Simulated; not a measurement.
Si: response to strain

Start from Si in the diamond structure (space group Fd-3m, No. 227; a = 5.4338 Å). Axes: x, y, z lie along the cube axes.

Strains are applied to the cell and any free atomic positions relax.

The values are results of PBEsol/PAW, no spin-orbit coupling, not measurements.

Notes on the quantities. pressure: mean of the normal stresses, compression positive; energy relative to the base: free energy F.

| case | pressure | gap character | volume per atom | energy relative to the base |
|---|---|---|---|---|
| base | -0.01 GPa | – | 20.05 Å³ | 0 meV/atom |
| uniaxial strain ε_zz = −3.00 % | 3.00 GPa | indirect, Γ → Γ–M (81 % along) | 19.45 Å³ | +8.9 meV/atom |
| uniaxial strain ε_zz = −1.50 % | 1.45 GPa | indirect, Γ → Γ–M (87 % along) | 19.75 Å³ | +2.2 meV/atom |
| uniaxial strain ε_zz = −1.00 % | 0.95 GPa | indirect, Γ → Γ–M (87 % along) | 19.85 Å³ | +1.0 meV/atom |
| uniaxial strain ε_zz = −0.50 % | 0.47 GPa | indirect, Γ → Γ–M (87 % along) | 19.95 Å³ | +0.2 meV/atom |
| uniaxial strain ε_zz = +0.50 % | -0.47 GPa | indirect, Γ → Γ–X (87 % along) | 20.15 Å³ | +0.2 meV/atom |
| uniaxial strain ε_zz = +1.50 % | -1.36 GPa | indirect, Γ → Γ–X (87 % along) | 20.36 Å³ | +2.2 meV/atom |
| uniaxial strain ε_zz = +2.00 % | -1.80 GPa | indirect, Γ → Γ–X (87 % along) | 20.46 Å³ | +3.9 meV/atom |
| uniaxial strain ε_zz = +2.50 % | -2.22 GPa | indirect, Γ → Γ–X (87 % along) | 20.56 Å³ | +6.0 meV/atom |
| uniaxial strain ε_zz = +3.00 % | -2.63 GPa | indirect, Γ → Γ–X (87 % along) | 20.66 Å³ | +8.7 meV/atom |

No phonon test of stability was made. k-point labels follow each cell's own Brillouin zone.
